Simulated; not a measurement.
End structure of OH on the 1x1 (110) surface of bcc Mo, one in a 2x2 cell, started at the site 'hollow Mo-Mo-Mo':

```yaml
crystal:
  lattice:
    - [5.47470, 0.00000, 0.00000]
    - [-1.82490, 5.16159, 0.00000]
    - [0.00000, 0.00000, 26.00000]
  atoms:
    - { symbol: Mo, position: [0.25000, 0.25000, 0.37429] }
    - { symbol: Mo, position: [0.25000, 0.75000, 0.37429] }
    - { symbol: Mo, position: [0.75000, 0.25000, 0.37429] }
    - { symbol: Mo, position: [0.75000, 0.75000, 0.37429] }
    - { symbol: Mo, position: [0.00000, 0.00000, 0.45665] }
    - { symbol: Mo, position: [0.00000, 0.50000, 0.45665] }
    - { symbol: Mo, position: [0.50000, 0.00000, 0.45665] }
    - { symbol: Mo, position: [0.50000, 0.50000, 0.45665] }
    - { symbol: Mo, position: [0.24939, 0.25048, 0.54357] }
    - { symbol: Mo, position: [0.25057, 0.74756, 0.54383] }
    - { symbol: Mo, position: [0.75237, 0.24935, 0.54382] }
    - { symbol: Mo, position: [0.75253, 0.74742, 0.54157] }
    - { symbol: Mo, position: [0.00613, 0.99049, 0.62836] }
    - { symbol: Mo, position: [0.98674, 0.51304, 0.62754] }
    - { symbol: Mo, position: [0.51356, 0.98631, 0.62395] }
    - { symbol: Mo, position: [0.50960, 0.49370, 0.62840] }
    - { symbol: O, position: [0.17017, 0.32979, 0.68123] }
    - { symbol: H, position: [0.15989, 0.33846, 0.71840] }
```

Set-up: 18 atoms, 6.5 Å thick at the start under the adsorbate (thin: gaps and levels are the slab's own); mesh 6x6x1; 0.1 eV smearing; dipole correction on; 8 atoms held, the rest relaxed; no symmetry held; no spin, no spin-orbit, no U, no dispersion correction. At the end it is bonded to 3 Mo. In PBE it is, or lies within 0.03 eV of, the lowest of the starts that converged.

A negative adsorption energy means that the adsorbate is more stable on the surface than in its reference.

Q: Estimate the adsorption energy against H2O(g) − ½ H2(g) that PBE run with an electronic-structure code returns for this input.

A: -1.15 eV

Q: What change of the work function does PBE give?

A: -1.47 eV

Q: Give the change of the step from the bottom to the top vacuum level, against the clean slab at the level PBE.

A: -1.45 eV

Q: What work function of the top face does PBE give?

A: 3.12 eV
